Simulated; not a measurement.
Base system: BeS in the zinc blende structure (space group F-43m, No. 216; a = 4.876 Å). Axes: x, y, z lie along the cube axes.

Modification: the cell is compressed by 3.61 % along z with no lateral relaxation, atoms relaxed at fixed cell.

The values are results of plane-wave PAW DFT at the PBE level (unnamed code 420 eV), without spin-orbit coupling, earlier PAW set, not measurements.

Give the band edges at the high-symmetry points of the new zone, measured from its valence-band maximum.


```
point  valence edge (eV)  conduction edge (eV)
-----  -----------------  --------------------
Γ                   0.00                  5.50
X                  -2.70                  3.04
P                  -3.59                  6.64
N                  -1.02                  5.33
M                  -3.03                  2.75
S                  -2.64                  3.88
S₀                 -2.64                  3.88
R                  -3.56                  5.99
G                  -3.56                  5.99
```

The gap is 2.75 eV, indirect, Γ → M.

The cells carry an imposed strain or load. Stability against distortions was not tested. k-point labels follow each cell's own Brillouin zone.
